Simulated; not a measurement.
A geometry from early in the relaxation of a constructed model of the (111) surface of fcc Cu, (√3x√3)R30° surface alloy, Mn on one Cu site of the top plane (bottom of the slab: a bare face, its two planes held).

```yaml
crystal:
  lattice:
    - [3.85020, 2.22291, 0.00000]
    - [-3.85020, 2.22291, 0.00000]
    - [0.00000, 0.00000, 26.50000]
  atoms:
    - { symbol: Cu, position: [0.00000, 0.66667, 0.30202] }
    - { symbol: Cu, position: [0.33333, 0.33333, 0.30202] }
    - { symbol: Cu, position: [0.66667, 0.00000, 0.30202] }
    - { symbol: Cu, position: [0.00000, 0.33333, 0.38111] }
    - { symbol: Cu, position: [0.33333, 0.00000, 0.38111] }
    - { symbol: Cu, position: [0.66667, 0.66667, 0.38111] }
    - { symbol: Cu, position: [0.00000, 0.00000, 0.46019] }
    - { symbol: Cu, position: [0.33333, 0.66667, 0.46019] }
    - { symbol: Cu, position: [0.66667, 0.33333, 0.46019] }
    - { symbol: Cu, position: [0.00000, 0.66667, 0.53928] }
    - { symbol: Cu, position: [0.33333, 0.33333, 0.53928] }
    - { symbol: Cu, position: [0.66667, 0.00000, 0.53928] }
    - { symbol: Cu, position: [0.00000, 0.33333, 0.61836] }
    - { symbol: Cu, position: [0.33333, 0.00000, 0.61836] }
    - { symbol: Cu, position: [0.66667, 0.66667, 0.61836] }
    - { symbol: Mn, position: [0.00000, 0.00000, 0.69798] }
    - { symbol: Cu, position: [0.33333, 0.66667, 0.69798] }
    - { symbol: Cu, position: [0.66667, 0.33333, 0.69798] }
```

Model: 18-atom slab, 10.5 Å thick at the start with caps and adatoms (thin: gaps and levels are the slab's own), 10x10x1 mesh, Fermi-Dirac 0.1 eV, dipole correction, one frame; held to the start's symmetry, so lower structures may exist; spin-polarised, no spin-orbit, no U.

Question: Which of the free atoms feel forces over three tenths of the largest in PBE run with an electronic-structure code, and what are they? Held atoms (counted from 1): 1, 2, 3, 4, 5, 6.

Answer: 

```tsv
atom	Fx (eV/Å)	Fy	Fz
Mn16	0.00	0.00	0.44
```
